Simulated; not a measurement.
The reference is TlBr in the CsCl type structure (space group Pm-3m, No. 221).

```
CELL_PARAMETERS angstrom
      3.83953     0.00000     0.00000
      0.00000     3.83953     0.00000
      0.00000     0.00000     3.83953
ATOMIC_POSITIONS crystal
  Tl 0.00000 0.00000 0.00000
  Br 0.50000 0.50000 0.50000
```

Cartesian axes are those of the cell as printed.

Computed with an electronic-structure code, LDA, PAW, cutoff 420 eV, no spin-orbit coupling.

One thing is altered: tensor shear ε_xy = +1.71 % (engineering shear γ = 0.0342); the atoms relax in the strained cell.

Question: Predict the stress tensor and what it implies for the stiffness.

Answer: Stress of the strained cell less that of the base (GPa, compression positive):
```
   0.05   -0.46    0.00
  -0.46    0.05    0.00
   0.00    0.00    0.07
```

Then −Δσ/γ with γ = 2ε = 0.0342 gives secant stiffness values (nonlinear terms included at this strain): C66 ≈ 14 GPa.

Stability against distortions was not tested.
